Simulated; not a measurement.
Cu3SbS4, response to strain

The parent structure is Cu3SbS4 (space group I-42m, No. 121; a = 5.3398 Å, c = 10.6351 Å).

Strains are applied to the cell and any free atomic positions relax.

Method: PBEsol (PAW; 420 eV plane waves; without spin-orbit coupling).

Notes on the quantities. energy relative to the base: free energy F; pressure: mean of the normal stresses, compression positive.

```tsv
variant	shortest interatomic distance	energy relative to the base	pressure
base	2.260 Å	0 meV/atom	0.0 GPa
isotropic strain −3.00 %	2.191 Å	+44 meV/atom	(withheld)
isotropic strain −2.25 %	2.208 Å	+24 meV/atom	(withheld)
isotropic strain −1.50 %	2.226 Å	+10 meV/atom	4.1 GPa
isotropic strain −0.75 %	2.243 Å	+2.5 meV/atom	(withheld)
```

**Question.** Some entries are withheld; estimate them.

**Answer.** 
- isotropic strain −3.00 %, pressure: 9.2 GPa
- isotropic strain −2.25 %, pressure: 6.5 GPa
- isotropic strain −0.75 %, pressure: 1.9 GPa

Stability against distortions was not tested. The final runs are not spin-polarised.
